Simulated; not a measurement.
GaP (F-43m) under hydrostatic pressure (compression positive): band gap by r2SCAN with spin-orbit coupling, rigid bands (plane waves, PAW). The unloaded cell, whose axes the loads refer to:

Space group F-43m (No. 216); a = b = c = 5.438 Å, α = β = γ = 90.00°

```tsv
atom	site	symmetry	x	y	z
Ga	4a	-43m	0.0000	0.0000	0.0000
P	4d	-43m	0.7500	0.7500	0.7500
```
(The calculation used a cell of 2 atoms; values per cell refer to that cell.)

| hydrostatic pressure (compression positive) (GPa) | volume per atom (Å³) | band gap (eV) |
|---|---|---|
| -4.2 | 21.27 | 1.85 |
| -2.8 | 20.84 | 1.86 |
| -1.4 | 20.45 | ? |
| 0 | 20.11 | 1.81 |
| 1.4 | 19.79 | 1.78 |
| 2.8 | 19.50 | 1.75 |
| 5.6 | 18.98 | 1.70 |
| 8.4 | 18.52 | 1.65 |

Q: Fit a straight line to band gap against the load over the rows given, and predict the row at -1.4 GPa.

A: The means are x̄ = 1.600 GPa and ȳ = 1.7714; Σ(x − x̄)(y − ȳ) = -2.046 and Σ(x − x̄)² = 119.3, so the slope is -17.2 meV per GPa, and the rows given lie within 21 meV of the line. At -1.4 GPa the line gives 1.82 eV; the calculation gives 1.84 eV, 0.93 % from it.

Q: With all rows, what average slope dE_g/d ln V follows, and is it the deformation potential of one pair of band edges?

A: A line through E_g against ln V has the slope 1.6 eV. This is an average over the range, not the deformation potential of one pair of band edges: the gap narrows under compression from -2.8 GPa on, but widens slightly from -4.2 to -2.8 GPa. Such a turn is expected where another conduction-band valley becomes the lowest in the expanded crystal.

 Stresses and pressures are the targets of the relaxation. Gaps are resolved to about 0.01 eV. The structure type is held at every load. Geometry: cell and atoms relaxed with PBEsol.
